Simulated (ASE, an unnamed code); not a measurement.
A thermal frame of KMgF3 (cubic perovskite), cell K8Mg8F24, started from the crystal [in the CHGNet run: it stayed crystalline; mean temperature 292 K (target 300 K); density 2.94 g/cm³, volume +7 % from the start crystal's], from MD with the machine-learned potential CHGNet 0.3.0 in ASE at 300 K. All values below come from PBEsol (plane waves, PAW; the unnamed code).

- plane-wave cutoff: 420 eV
- k-points: Γ only
- Fermi-Dirac width: 0.026 eV
- spin: not polarised; no spin-orbit coupling

A check of the k-sampling: on the last frame of the same run a denser mesh moved the PBE forces by 0.002 eV/Å rms, the static pressure by -0.06 GPa and the free energy by -2 meV/atom.

```yaml
crystal:
  lattice:
    - [8.16378, 0.00000, 0.00000]
    - [0.00000, 8.16378, 0.00000]
    - [0.00000, 0.00000, 8.16378]
  atoms:
    - { symbol: K, position: [0.99099, 0.92473, 0.96475] }
    - { symbol: Mg, position: [0.24412, 0.17030, 0.22828] }
    - { symbol: F, position: [0.27325, 0.91567, 0.23095] }
    - { symbol: F, position: [0.00891, 0.15947, 0.24222] }
    - { symbol: F, position: [0.24724, 0.14777, 0.97714] }
    - { symbol: K, position: [0.00570, 0.94319, 0.48208] }
    - { symbol: Mg, position: [0.25502, 0.15535, 0.73499] }
    - { symbol: F, position: [0.24354, 0.91811, 0.69849] }
    - { symbol: F, position: [0.01211, 0.16239, 0.74186] }
    - { symbol: F, position: [0.25446, 0.16997, 0.48986] }
    - { symbol: K, position: [0.01136, 0.44796, 0.97201] }
    - { symbol: Mg, position: [0.25287, 0.65430, 0.20719] }
    - { symbol: F, position: [0.25545, 0.41261, 0.20660] }
    - { symbol: F, position: [0.00715, 0.65971, 0.21882] }
    - { symbol: F, position: [0.24585, 0.66177, 0.96379] }
    - { symbol: K, position: [0.99101, 0.42295, 0.48471] }
    - { symbol: Mg, position: [0.25439, 0.68059, 0.70685] }
    - { symbol: F, position: [0.24963, 0.40164, 0.71207] }
    - { symbol: F, position: [0.99511, 0.67001, 0.72788] }
    - { symbol: F, position: [0.26208, 0.65818, 0.46380] }
    - { symbol: K, position: [0.48584, 0.91506, 0.98363] }
    - { symbol: Mg, position: [0.75926, 0.18197, 0.23686] }
    - { symbol: F, position: [0.75574, 0.91831, 0.23215] }
    - { symbol: F, position: [0.51320, 0.17457, 0.22741] }
    - { symbol: F, position: [0.74240, 0.17689, 0.98341] }
    - { symbol: K, position: [0.51780, 0.92289, 0.46456] }
    - { symbol: Mg, position: [0.74254, 0.16996, 0.72914] }
    - { symbol: F, position: [0.76404, 0.92265, 0.73459] }
    - { symbol: F, position: [0.50115, 0.16418, 0.72176] }
    - { symbol: F, position: [0.72870, 0.19024, 0.47263] }
    - { symbol: K, position: [0.50391, 0.40308, 0.95230] }
    - { symbol: Mg, position: [0.75291, 0.68027, 0.22037] }
    - { symbol: F, position: [0.76476, 0.41923, 0.22544] }
    - { symbol: F, position: [0.50850, 0.64735, 0.21225] }
    - { symbol: F, position: [0.73360, 0.68240, 0.98009] }
    - { symbol: K, position: [0.48572, 0.40528, 0.48748] }
    - { symbol: Mg, position: [0.74288, 0.68786, 0.72249] }
    - { symbol: F, position: [0.74921, 0.42639, 0.72435] }
    - { symbol: F, position: [0.49864, 0.67729, 0.72177] }
    - { symbol: F, position: [0.73414, 0.66616, 0.48653] }
```

Task: Give the forces on atoms 4, 6, 9, 14, 16, 21, 25, 30, 33, 39 (eV/Å), the static pressure (no kinetic part), the Kohn-Sham gap at the supercell's Γ point.

Result: 
| atom | Fx Fy Fz |
|---|---|
| F4 | -0.522 0.092 -0.046 |
| K6 | 0.050 -0.319 -0.103 |
| F9 | -0.940 0.041 -0.288 |
| F14 | -0.209 0.300 0.030 |
| K16 | 0.076 0.106 0.046 |
| K21 | 0.272 0.006 0.124 |
| F25 | 0.256 -0.205 -0.393 |
| F30 | 0.671 -0.503 0.867 |
| F33 | 0.245 0.500 -0.005 |
| F39 | -0.216 0.138 0.123 |
static pressure (no kinetic part): -3.04 GPa
Kohn-Sham gap at the supercell's Γ point: 6.33 eV
